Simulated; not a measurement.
Subject: the formation energy of LiB6(CN)6 (Fm-3) from the elements. Reaction: 6 B (R-3m) + Li (bcc) + 6 C (graphite) + 3 N2 (gas) → LiB6(CN)6 (Fm-3). Negative: the products are lower in energy. The value is per atom of the solid.

LiB6(CN)6 (Fm-3), 38 atoms in the cell; this is a structure built by hand that this text hasn't matched to a measured one. The cell holds one B12(CN)12 cluster and two Li. Symmetry holds each Li at the centre of a wide void, far from any N, so Li moving off centre would probably lower the energy, and the formation energy here is that of this symmetric structure only; k-point mesh 4×4×4 on the run's own vectors.
```yaml
crystal:
  lattice:
    - [0.00000, 6.68348, 6.68348]
    - [6.68348, 0.00000, 6.68348]
    - [6.68348, 6.68348, 0.00000]
  atoms:
    - { symbol: B, position: [0.17468, 0.04214, 0.82532] }
    - { symbol: B, position: [0.04214, 0.95786, 0.82532] }
    - { symbol: B, position: [0.95786, 0.17468, 0.82532] }
    - { symbol: B, position: [0.95786, 0.82532, 0.04214] }
    - { symbol: B, position: [0.82532, 0.17468, 0.04214] }
    - { symbol: B, position: [0.17468, 0.95786, 0.04214] }
    - { symbol: B, position: [0.04214, 0.17468, 0.95786] }
    - { symbol: B, position: [0.17468, 0.82532, 0.95786] }
    - { symbol: B, position: [0.82532, 0.04214, 0.95786] }
    - { symbol: B, position: [0.82532, 0.95786, 0.17468] }
    - { symbol: B, position: [0.95786, 0.04214, 0.17468] }
    - { symbol: B, position: [0.04214, 0.82532, 0.17468] }
    - { symbol: C, position: [0.32838, 0.09244, 0.67162] }
    - { symbol: C, position: [0.09244, 0.90756, 0.67162] }
    - { symbol: C, position: [0.90756, 0.32838, 0.67162] }
    - { symbol: C, position: [0.90756, 0.67162, 0.09244] }
    - { symbol: C, position: [0.67162, 0.32838, 0.09244] }
    - { symbol: C, position: [0.32838, 0.90756, 0.09244] }
    - { symbol: C, position: [0.09244, 0.32838, 0.90756] }
    - { symbol: C, position: [0.32838, 0.67162, 0.90756] }
    - { symbol: C, position: [0.67162, 0.09244, 0.90756] }
    - { symbol: C, position: [0.67162, 0.90756, 0.32838] }
    - { symbol: C, position: [0.90756, 0.09244, 0.32838] }
    - { symbol: C, position: [0.09244, 0.67162, 0.32838] }
    - { symbol: N, position: [0.44219, 0.13904, 0.55781] }
    - { symbol: N, position: [0.13904, 0.86096, 0.55781] }
    - { symbol: N, position: [0.86096, 0.44219, 0.55781] }
    - { symbol: N, position: [0.86096, 0.55781, 0.13904] }
    - { symbol: N, position: [0.55781, 0.44219, 0.13904] }
    - { symbol: N, position: [0.44219, 0.86096, 0.13904] }
    - { symbol: N, position: [0.13904, 0.44219, 0.86096] }
    - { symbol: N, position: [0.44219, 0.55781, 0.86096] }
    - { symbol: N, position: [0.55781, 0.13904, 0.86096] }
    - { symbol: N, position: [0.55781, 0.86096, 0.44219] }
    - { symbol: N, position: [0.86096, 0.13904, 0.44219] }
    - { symbol: N, position: [0.13904, 0.55781, 0.44219] }
    - { symbol: Li, position: [0.75000, 0.75000, 0.75000] }
    - { symbol: Li, position: [0.25000, 0.25000, 0.25000] }
```

B (R-3m), 12 atoms in the cell, k-point mesh 8×8×8 on the run's own vectors. Conventional cell: a = 4.8607 Å, b = 4.8607 Å, c = 12.4614 Å, α = 90.00°, β = 90.00°, γ = 120.00°.

Li (bcc, Im-3m), 1 atom in the cell, k-point mesh 24×24×24 on the run's own vectors. Conventional cell: a = b = c = 3.322 Å, α = β = γ = 90.00°.

C (graphite, P6₃/mmc), 4 atoms in the cell, k-point mesh 18×18×6 on the run's own vectors. Conventional cell: a = 2.465 Å, b = 2.465 Å, c = 6.741 Å, α = 90.00°, β = 90.00°, γ = 120.00°.

An isolated N2 molecule (singlet) in a box of 11 × 11 × 13 Å.

Plane-wave PAW calculations with the program, its PAW set soft_1, cutoff 500 eV. The structures are at rest with PBE+D3(BJ); other levels are single points on them. Neutral cells; Fermi-Dirac smearing of at most 0.10 eV in the solids, energies taken to zero width. The lattices are those relaxed with PBE+D3(BJ), so at other levels the solids can be strained, which adds to the spread. Larger cells are relaxed from a start prepared with the learned potential CHGNet, on a coarser mesh till forces fall under 0.03 eV/Å, which some starts already meet. A dispersion term (D3(BJ), or D4 for r2SCAN) was computed beside these levels and is taken off wherever the name lacks it. Space groups of crystals are read within 0.01 Å. Static lattices, no vibrational contributions. No structure search was made; lower ones may exist.

Task: What is the computed value (r2SCAN)?

Result: 0.14 eV/atom, for 6 B (R-3m) + Li (bcc) + 6 C (graphite) + 3 N2 (gas) → LiB6(CN)6 (Fm-3).

Task: What does the value become with the D4 dispersion term added (r2SCAN+D4), and how much does that term change it?

Result: 
| Method | value (eV/atom) | less r2SCAN |
|---|---|---|
| r2SCAN+D4 | 0.14 | 0.00 |

To two decimals, the D4 term leaves this formation energy unchanged.
